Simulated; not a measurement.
Cell and atoms of amorphous Si24O47H2:

```yaml
crystal:
  lattice:
    - [10.55167, -0.20917, -0.04520]
    - [-0.20917, 10.39964, -0.29423]
    - [-0.04520, -0.29423, 10.44194]
  atoms:
    - { symbol: Si, position: [0.66380, 0.89486, 0.88185] }
    - { symbol: Si, position: [0.28636, 0.72836, 0.62640] }
    - { symbol: Si, position: [0.72754, 0.72106, 0.27922] }
    - { symbol: Si, position: [0.54382, 0.62210, 0.96579] }
    - { symbol: Si, position: [0.18999, 0.44117, 0.54043] }
    - { symbol: Si, position: [0.66595, 0.93803, 0.60687] }
    - { symbol: Si, position: [0.96084, 0.85501, 0.89057] }
    - { symbol: Si, position: [0.64345, 0.98871, 0.15850] }
    - { symbol: Si, position: [0.49244, 0.78416, 0.42521] }
    - { symbol: Si, position: [0.28430, 0.66912, 0.90802] }
    - { symbol: Si, position: [0.87241, 0.18575, 0.25361] }
    - { symbol: Si, position: [0.09481, 0.05254, 0.08627] }
    - { symbol: Si, position: [0.83671, 0.72090, 0.52615] }
    - { symbol: Si, position: [0.94284, 0.35900, 0.65576] }
    - { symbol: Si, position: [0.99997, 0.55479, 0.90500] }
    - { symbol: Si, position: [0.05787, 0.87291, 0.61625] }
    - { symbol: Si, position: [0.69316, 0.45476, 0.57098] }
    - { symbol: Si, position: [0.17843, 0.46682, 0.24941] }
    - { symbol: Si, position: [0.62863, 0.38489, 0.83074] }
    - { symbol: Si, position: [0.37049, 0.69899, 0.17214] }
    - { symbol: Si, position: [0.24646, 0.28515, 0.00068] }
    - { symbol: Si, position: [0.90673, 0.10663, 0.54365] }
    - { symbol: Si, position: [0.90141, 0.48538, 0.18153] }
    - { symbol: Si, position: [0.36855, 0.08184, 0.15465] }
    - { symbol: O, position: [0.29380, 0.75665, 0.78304] }
    - { symbol: O, position: [0.56247, 0.91909, 0.48637] }
    - { symbol: O, position: [0.98964, 0.11570, 0.18071] }
    - { symbol: O, position: [0.83796, 0.77417, 0.38163] }
    - { symbol: O, position: [0.27847, 0.58288, 0.21471] }
    - { symbol: O, position: [0.73892, 0.10453, 0.21393] }
    - { symbol: O, position: [0.20435, 0.84702, 0.57676] }
    - { symbol: O, position: [0.78687, 0.59028, 0.20945] }
    - { symbol: O, position: [0.49423, 0.01939, 0.20756] }
    - { symbol: O, position: [0.79591, 0.34917, 0.60603] }
    - { symbol: O, position: [0.85742, 0.33630, 0.21488] }
    - { symbol: O, position: [0.14577, 0.15047, 0.98207] }
    - { symbol: O, position: [0.15459, 0.57922, 0.91233] }
    - { symbol: O, position: [0.60508, 0.95252, 0.75129] }
    - { symbol: O, position: [0.97980, 0.73580, 0.58227] }
    - { symbol: O, position: [0.03379, 0.52285, 0.26127] }
    - { symbol: O, position: [0.03333, 0.91672, 0.02094] }
    - { symbol: O, position: [0.62227, 0.98846, 0.00415] }
    - { symbol: O, position: [0.18480, 0.34942, 0.14235] }
    - { symbol: O, position: [0.69236, 0.84689, 0.19632] }
    - { symbol: O, position: [0.22431, 0.42211, 0.38924] }
    - { symbol: O, position: [0.59985, 0.39947, 0.45426] }
    - { symbol: O, position: [0.21937, 0.58778, 0.59907] }
    - { symbol: O, position: [0.04306, 0.90462, 0.77007] }
    - { symbol: O, position: [0.39659, 0.79654, 0.30098] }
    - { symbol: O, position: [0.30352, 0.75938, 0.04481] }
    - { symbol: O, position: [0.96012, 0.44784, 0.78953] }
    - { symbol: O, position: [0.90009, 0.17481, 0.40638] }
    - { symbol: O, position: [0.78303, 0.57457, 0.52677] }
    - { symbol: O, position: [0.74373, 0.80679, 0.61612] }
    - { symbol: O, position: [0.60148, 0.68672, 0.36782] }
    - { symbol: O, position: [0.37910, 0.20816, 0.07847] }
    - { symbol: O, position: [0.76225, 0.05807, 0.57877] }
    - { symbol: O, position: [0.61766, 0.48132, 0.70593] }
    - { symbol: O, position: [0.41960, 0.72577, 0.54741] }
    - { symbol: O, position: [0.60949, 0.74868, 0.90350] }
    - { symbol: O, position: [0.40730, 0.57875, 0.89667] }
    - { symbol: O, position: [0.27040, 0.33774, 0.61545] }
    - { symbol: O, position: [0.93740, 0.49328, 0.03050] }
    - { symbol: O, position: [0.03648, 0.41938, 0.55106] }
    - { symbol: O, position: [0.96830, 0.20452, 0.65906] }
    - { symbol: O, position: [0.22868, 0.01714, 0.17143] }
    - { symbol: O, position: [0.63147, 0.49759, 0.95222] }
    - { symbol: O, position: [0.00154, 0.98567, 0.53329] }
    - { symbol: O, position: [0.81788, 0.90604, 0.88154] }
    - { symbol: O, position: [0.50948, 0.65273, 0.11841] }
    - { symbol: O, position: [0.94518, 0.69790, 0.88882] }
    - { symbol: H, position: [0.57853, 0.46122, 0.39217] }
    - { symbol: H, position: [0.27133, 0.34050, 0.70903] }
```

Methods: PBE, scalar-relativistic without spin-orbit coupling; r2SCAN, scalar-relativistic without spin-orbit coupling; PBE0, scalar-relativistic without spin-orbit coupling. Neutral PBE cell, which sets geometry, pressure and energy: sampling: a 2×2×2 Γ-centred mesh; Fermi-Dirac width 0.02 eV; no spin polarisation. The usual formal charges leave 4 electrons over, so the level spacing at the Fermi energy parts defect or band states and needn't be the band gap. Exact exchange is cut at the faces of this 10 Å cell, which leaves hybrid gaps a finite-size error.

A CHGNet melt-quench gave the starting glass, which DFT then relaxed. O atoms were pushed apart under 1.9 Å during the dynamics, to hinder bonds among them. The hot cell started wider than the set density and was brought back towards it in steps. It is the lowest in DFT energy of 2 quenches. It is a model cell: composition and starting density were chosen by hand, and all elements were melted together. No dispersion term was used. Its density started from a set value of 2.07 and ended at 2.07 g/cm³. The quench (nominally 200 K/ps over its main leg) was far faster than any real one, so the model tends to hold more defects than a real film. One small periodic cell is one sample of the glass; other quenches scatter about these values. The volume was held where the preparation left it and the shape relaxed.

Give the pressure, the energy against reference phases and the spacing of the highest filled and lowest empty levels.


The pressure on a 2×2×2 Γ-centred mesh is -1.01 GPa and the largest force and stress component on that mesh (the relaxation ran on the zone centre alone) is 0.07 eV/Å and 1.0 GPa. The energy relative to alpha cristobalite + H2 gas + silicon (lowest mix at this level among the phases computed, not always the ambient ones) is 0.162 eV/atom, the level spacing at the Fermi energy on a 2×2×2 Γ-centred mesh (PBE) is 2.03 eV and the level spacing at the Fermi energy at the zone centre (PBE) is 2.08 eV. The level spacing at the Fermi energy at the zone centre (r2SCAN) is 2.41 eV and the level spacing at the Fermi energy at the zone centre (PBE0) is 3.79 eV. The distance between the nearest levels spread over more than a fifth of the atoms or a third of the atoms of their main element (six at least) (PBE, zone centre) comes out as 5.84 eV.

At PBE and the zone centre, how localised are the states just below and above the Fermi level (participation number: the atoms over which a state spreads)?

The highest filled state is spread over 3.0 atoms' worth, largest on Si21, with weights by element (charge in smoothed Voronoi cells) Si 0.64, O 0.30, H 0.06. The lowest empty state is spread over 6.0 atoms' worth, largest on Si24, with weights by element (charge in smoothed Voronoi cells) Si 0.50, O 0.49, H 0.01.

At PBE the levels at both edges of the gap are localised (band-tail or defect states), and the nearest spread-out levels lie 5.8 eV apart at the zone centre.

Bonds are counted up to Si-Si 2.60 Å, Si-O 1.98 Å, Si-H 1.70 Å, O-O 1.58 Å, O-H 1.16 Å, H-H 0.90 Å. Two cations that share two anions don't count as bonded, nor two that share one unless they lie closer than Si-Si 2.38 Å.

Added carriers, by the program with PBE, scalar-relativistic without spin-orbit coupling on the zone centre alone. Charged cells keep the cell fixed and stand in a uniform background, with no image correction, at a width of 0.01 eV; where the count is odd the moment is locked at 1 μB, unless the neutral cell bore moments. Each starts from the undistorted neutral geometry alone. PBE's self-interaction favours spread-out carriers, so it can miss traps that a hybrid finds.

What happens at PBE when the cell takes an extra electron and the atoms relax?

Relaxation lowers the charged cell by 1.26 eV. The largest moves are Si24 0.59 Å, O56 0.20 Å, Si21 0.20 Å, Si19 0.12 Å. The level that holds the added charge spreads over 5.0 atoms' worth, most on Si21 (weight 0.32): a localised (trapped) carrier, which neighbours of that atom can share. No bond crosses its cut-off with a change of over 0.15 Å. Made neutral again at that geometry, the cell lies +0.84 eV from the neutral start.

What happens at PBE when the cell takes a hole and the atoms relax?

Relaxation lowers the charged cell by 0.90 eV. The largest moves are H73 1.64 Å, O46 0.35 Å, Si19 0.30 Å, Si21 0.26 Å. The level that was emptied spreads over 3.8 atoms' worth, most on Si21 (weight 0.48): a localised (trapped) carrier, which neighbours of that atom can share. No bond crosses its cut-off with a change of over 0.15 Å. Made neutral again at that geometry, the cell lies +0.74 eV from the neutral start.

A PBE run started with 1 μB on atoms that lack a bond or may hold spare charge lost its moments; other starts weren't tried.
